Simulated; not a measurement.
BiOF (P4/nmm, No. 129), treated with G0W0@PBEsol+SOC (hard PAW, contour deformation, complete-basis limit, spin–orbit shift from PBEsol).

Numerical settings: largest k mesh 6×6×4 (not extrapolated in the mesh).

Cell (measured lattice):

```cif
data_Bi2F2O2
_chemical_formula_sum 'Bi2 F2 O2'
_space_group_name_H-M_alt 'P 1'
_space_group_IT_number 1
_cell_length_a 3.75600
_cell_length_b 3.75600
_cell_length_c 6.23400
_cell_angle_alpha 90.000
_cell_angle_beta 90.000
_cell_angle_gamma 90.000
loop_
_space_group_symop_operation_xyz
  'x, y, z'
loop_
_atom_site_label
_atom_site_type_symbol
_atom_site_fract_x
_atom_site_fract_y
_atom_site_fract_z
_atom_site_occupancy
Bi1 Bi 0.00000 0.50000 0.20770 1
Bi2 Bi 0.50000 0.00000 0.79230 1
F1 F 0.00000 0.50000 0.65240 1
F2 F 0.50000 0.00000 0.34760 1
O1 O 0.00000 0.00000 0.00000 1
O2 O 0.50000 0.50000 0.00000 1
```

What does this level give for the band gap?


- band gap = 4.25 eV

Note: filled d or f shells below the valence bands can shift G0W0 gaps through exchange with them, which wasn't tested here; spin–orbit coupling enters as the shift of the gap found with a semilocal functional; cell and atoms aren't relaxed at this level.

The computed numbers hold no vibrational or temperature effects.
